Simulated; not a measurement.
Defect migration in fcc Ir: W-vacancy pair (W on one host Ir site, one Ir site vacant), neutral cell. The step: direct exchange of W with the vacancy (W-vacancy distance between ideal sites 2.74 Å throughout); the atom moves 2.70 Å along (0.00, 0.49, 0.49) of the unit cell; the moving atom starts with neighbours 5 Ir at 2.71, 6 Ir at 2.74 Å and ends with 5 Ir at 2.71, 6 Ir at 2.74 Å. A PBE band (plane-wave PAW, a 2×2×2 k-point mesh shifted by half a step, 32 host sites, 22 SCF runs with any check of the saddle's order, static, no finite-size correction) gives a forward barrier of 2.94 eV. The saddle point's order was not checked, and it lies on a symmetry element of the cell, where a band can be held. Forms of the defect that were not tried may lie lower. The start lies 0.13 eV above the lowest site run (PBE).

Single points at the band's start and saddle point can refine it. Rough cost of one point, in units of the band's mean SCF on the same machine:

| Level | Cost of one point |
|---|---|
| PBE, a 4×4×4 k-point mesh shifted by half a step | about 7 |
| r2SCAN at 500 eV, a 2×2×2 k-point mesh shifted by half a step | about 3 |

Task: Which of these move the barrier by more than 0.1 eV, and how far does each move it?

Result: Not one does. PBE, a 4×4×4 k-point mesh shifted by half a step: +0.04 eV; r2SCAN at 500 eV, a 2×2×2 k-point mesh shifted by half a step: +0.01 eV. Each functional is compared with PBE at the same k-points.

The program is an electronic-structure code.
